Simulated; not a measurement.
```
CELL_PARAMETERS angstrom
      2.55778     0.00000     0.00000
     -1.27889     2.21510     0.00000
      0.00000     0.00000    21.04356
ATOMIC_POSITIONS crystal
  B  0.00000 0.00000 0.00024
  N  0.00000 0.00000 0.07548
  B  0.66667 0.33333 0.10043
  N  0.66667 0.33333 0.17504
  B  0.33333 0.66667 0.19988
  N  0.33333 0.66667 0.27452
  B  0.00000 0.00000 0.29955
  N  0.00000 0.00000 0.37479
  B  0.33333 0.66667 0.39973
  N  0.33333 0.66667 0.47433
  B  0.66667 0.33333 0.49937
  N  0.66667 0.33333 0.57459
  B  0.33333 0.66667 0.59977
  N  0.33333 0.66667 0.67493
  B  0.66667 0.33333 0.70013
  N  0.66667 0.33333 0.77528
  B  0.33333 0.66667 0.80048
  N  0.33333 0.66667 0.87565
  B  0.66667 0.33333 0.90061
  N  0.66667 0.33333 0.97520
```

The numbers are results of PBE (plane waves to 420 eV, PAW), not measurements. Scalar-relativistic, without spin–orbit coupling; PBE gaps are too small against experiment. Its k-point mesh 9×9×2, Fermi–Dirac width 0.01 eV.

Task: Which polytype is this, and how does it compare with the cubic form?

Result: BN 10H (hcchchhhhc), stacking ACBABCBCBC, hexagonality 60 %, space group P3m1 (a stacking that need not occur in nature); +9.4 meV/atom against 3C, layer spacing over a = 0.8227 (ideal 0.8165).
